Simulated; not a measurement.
A junction of NaI and KBr (rock salt type) with the (001) plane, the lattice of KBr, plain interfaces has a valence offset of -1.22 eV and a conduction offset of -0.23 eV (KBr less NaI; cell of 6/6 layers).

Plane-wave PAW runs of the program at 420 eV without spin–orbit coupling: superlattices relaxed at PBE give the line-up of the potential, and HSE06 the edges of the strained bulks, on coarser meshes and at the points of PBE's edges. Conduction edges are the lowest valleys, and lattices are PBE's, which mostly lie over measured ones. Materials are held in the type named, stable or not, and perovskites are cubic and untilted by symmetry.

The pair is picked from cases where an offset moves by 0.05 eV or more; larger jumps than 0.2 eV per 1 % of strain, or 0.6 eV, are left out as doubtful line-ups.

### Question
How do they change on going to the (110) plane (cell of 7/7 layers)?

### Answer
The valence offset stays within 0.05 eV, at -1.23 eV, and the conduction offset moves by +0.07 eV to -0.16 eV.
